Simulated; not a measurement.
System: cubic perovskite RbZnF₃. Method: BLYP (PAW).

Numerical settings: plane-wave cutoff 520 eV, 8×8×8 k mesh, Fermi–Dirac smearing 0.01 eV, scalar-relativistic PAW data made under PBE.

Energies at three volumes about the minimum:

| V (Å³/atom) | E − E_lowest (meV/atom) |
|---|---|
| 14.818 | 1.27 |
| 15.120 | 0.00 |
| 15.422 | 1.15 |

Q: Fit a parabola by hand: where is the minimum, what lattice constant follows, and what is the bulk modulus?

A: Slopes: (0.00 − 1.27)/(15.120 − 14.818) = -4.205 and (1.15 − 0.00)/(15.422 − 15.120) = 3.808 meV/Å³. Curvature E″ = 2 × (3.808 − (-4.205))/(15.422 − 14.818) = 26.533 meV/Å⁶. From the middle of the first interval, the slope vanishes at V0 = 14.9690 − (-4.205)/26.533 = 15.127 Å³/atom. B = V0 E″ = 15.127 × 26.533 meV/Å³ × 0.1602 GPa per meV/Å³ = 64.3 GPa. With 5 atoms in the cube, a = (5 × 15.127)^(1/3) = 4.229 Å. The full Birch–Murnaghan fit to all volumes gives V0 = 15.122 Å³/atom and B0 = 64.2 GPa.

Measured, for comparison: equilibrium volume per atom 14.01 Å³/atom (temperature not stated, not corrected to a static lattice; as tabulated in Moreira and Dias (2007), arXiv:cond-mat/0703451). Computed (rounded) less measured: equilibrium volume per atom +7.9 %.

Note: the volume lies 8 % above that of the published cell.

The program is a quantum-chemistry and plane-wave code.
